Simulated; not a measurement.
We consider MgB₄ (Pnma, No. 62), described by PBEsol (plane waves, PAW).

Run with plane-wave cutoff 500 eV, 8×10×6 k mesh (along the axes of the cell as run), Fermi–Dirac smearing 0.05 eV, scalar-relativistic PAW data made under PBE.

Computed at the level's own relaxed cell.

Estimate the volume per atom and band gap that the calculation returns.


* **volume per atom**: 8.83 Å³/atom
* **band gap**: 0.36 eV (on the SCF k mesh)

The computed numbers hold no vibrational or temperature effects.
